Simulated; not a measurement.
## What isotropic strain −0.97 % does to SiSe2

Base system: SiSe2 (space group Ibam, No. 72; a = 6.3014 Å, b = 9.3016 Å, c = 5.8556 Å; made of chains).

It is then changed as follows: the cell is scaled by 0.9903 in all directions; the atoms relax in the strained cell.

Computed with an electronic-structure code, PBEsol, PAW, cutoff 420 eV, no spin-orbit coupling. Settings: 8×8×8 k-points, 0.05 eV Fermi–Dirac smearing.

```json
[
 {"quantity": "volume per atom", "base": "28.60 Å³", "changed": "27.78 Å³", "shift": "-0.82 Å³"},
 {"quantity": "energy relative to the base (free energy F)", "base": "0 meV/atom", "changed": "+1.1 meV/atom", "shift": "+1.1 meV/atom"},
 {"quantity": "pressure (mean of the normal stresses, compression positive)", "base": "0.01 GPa", "changed": "0.42 GPa", "shift": "+0.415 GPa"},
 {"quantity": "band gap", "base": "1.65 eV", "changed": "1.58 eV", "shift": "-0.076 eV"},
 {"quantity": "gap character", "base": "indirect, on the line Σ₀–Γ near Σ₀ → X", "changed": "indirect, on the line Σ₀–Γ near Σ₀ → X", "shift": "–"},
 {"quantity": "mean gap deformation potential ΔEg/Δln V", "base": "–", "changed": "+2.6 eV", "shift": "–"},
 {"quantity": "width of the top valence band", "base": "0.77 eV", "changed": "0.76 eV", "shift": "-0.001 eV"},
 {"quantity": "electron mass", "base": "0.63 mₑ along a, 0.44 mₑ along b, 1.3 mₑ along c (at X)", "changed": "0.60 mₑ along a, 0.41 mₑ along b, 1.1 mₑ along c (at X)", "shift": "–"},
 {"quantity": "largest internal atomic displacement", "base": "–", "changed": "0.025 Å", "shift": "–"}
]
```

Effective masses come from finite differences of ±0.01 Å⁻¹. Whether these cells are dynamically stable was not tested. No dispersion term is included in the PBEsol runs.
